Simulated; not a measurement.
Band-edge transport in semiconductors and insulators: Ca3PN (Pm-3m) under several functionals (unnamed code without spin-orbit coupling). The PBE cell:

```yaml
crystal:
  lattice:
    - [4.71876, 0.00000, 0.00000]
    - [0.00000, 4.71876, 0.00000]
    - [0.00000, 0.00000, 4.71876]
  atoms:
    - { symbol: Ca, position: [0.50000, 0.00000, 0.50000] }
    - { symbol: Ca, position: [0.00000, 0.50000, 0.50000] }
    - { symbol: Ca, position: [0.50000, 0.50000, 0.00000] }
    - { symbol: P, position: [0.00000, 0.00000, 0.00000] }
    - { symbol: N, position: [0.50000, 0.50000, 0.50000] }
```

```csv
Functional,cell relaxed with,volume (Å³/atom),band gap,electron conductivity mass,hole conductivity mass,"Seebeck coefficient, n-type 1e19 cm⁻³"
PBE,PBE,21.01,0.81 eV,0.39 mₑ,0.42 mₑ,-245 μV/K
PBEsol,PBEsol,20.27,0.70 eV,0.37 mₑ,0.38 mₑ,-238 μV/K
r2SCAN,PBEsol,20.27,…,…,…,…
```

Problem. Given the cheaper levels, estimate the r2SCAN row.

Solution. 
- r2SCAN, band gap: 1.10 eV
- r2SCAN, electron conductivity mass: 0.39 mₑ
- r2SCAN, hole conductivity mass: 0.44 mₑ
- r2SCAN, Seebeck coefficient, n-type 1e19 cm⁻³: -245 μV/K

For the band gap, PBE gives 0.81 eV and r2SCAN 1.10 eV: PBE lies 26 % below.

The PBE and r2SCAN rows stand on cells whose volumes differ by 3.7 %, so the difference holds the effect of the cell as well as that of the functional.

Masses are for dilute carriers at 300 K, harmonic means over directions unless an axis is named. Seebeck coefficients are for the stated density at 300 K, with one relaxation time for all states and whether or not that doping can be reached. Spin-orbit coupling is left out.

Formula and space group known from diffraction (Crystallography Open Database), not checked to be the room-temperature form: Ca3PN (Pm-3m).
